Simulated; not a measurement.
Consider a (110) superlattice of 9 layers of CdTe and 1 of HgSe (both in the zinc blende type), in-plane lattice that of HgSe; the cell holds Cd9Te9Hg1Se1.

Method: PBE (plane waves to 420 eV, PAW). Spin–orbit coupling is left out; with elements this heavy it can move edges by tenths of an eV. Its k-point mesh 7×5×2, Fermi–Dirac width 0.01 eV.

Question: Predict its period and gap.

Answer: 
```
Property                                                                                          Result
-----------------------------------------------------------------------  -------------------------------
period                                                                                           24.38 Å
in-plane lattice vector                                                                          4.428 Å
strain of bulk CdTe held on this lattice, in plane and along the normal  -5.37 and -5.45 %, then +5.40 %
PBE gap of the superlattice over the mesh and listed points off it                               0.26 eV
```
